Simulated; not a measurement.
## GaN: biaxial strain +0.42 %, plane normal [111], relaxed out of plane

Take GaN in the zinc blende structure (space group F-43m, No. 216; a = 4.5485 Å) as the base. Axes: x, y, z lie along the cube axes.

Perturbation: biaxial strain +0.42 %, plane normal [111], relaxed out of plane (Cartesian); in-plane vectors clamped, the third vector and the atoms free.

Method: PBE, spin-orbit coupling left out. Settings: 12×12×12 k-points, 0.05 eV Fermi–Dirac smearing.

The volume per atom rises by 0.08 Å³ (11.76 Å³ → 11.84 Å³) and the space group changes from F-43m (No. 216) to R3m (No. 160). The shortest interatomic distance remains 1.970 Å and the energy grows by 0.5 meV/atom. The pressure (mean of the normal stresses, compression positive) goes from zero to -1.12 GPa and the band gap shrinks by 0.07 eV to 1.47 eV. The gap character is still direct at Γ and the electron mass stays 0.14 mₑ (at Γ). The hole mass is 0.12 mₑ out of plane, 2.0 mₑ in plane (at Γ) and the valence-band top at Γ (three highest levels, from the VBM) goes from 0.00, 0.00, 0.00 eV to 0.00, -0.04, -0.04 eV. The out-of-plane strain is -0.17 % and the mean in-plane stress (compression positive) is -1.7 GPa.

Final structure (turned so that z lies along the plane normal):

```yaml
crystal:
  lattice:
    - [3.22978, 0.00000, 0.00000]
    - [1.61489, 2.79708, 0.00000]
    - [1.61489, -0.93236, 2.62156]
  atoms:
    - { symbol: Ga, position: [0.00053, 0.99973, 0.99920] }
    - { symbol: N, position: [0.49947, 0.25027, 0.75080] }
```

Effective masses come from finite differences of ±0.01 Å⁻¹. Stability against distortions was not tested. This is not the structure that GaN has at room temperature and ambient pressure. k-point labels follow each cell's own Brillouin zone.
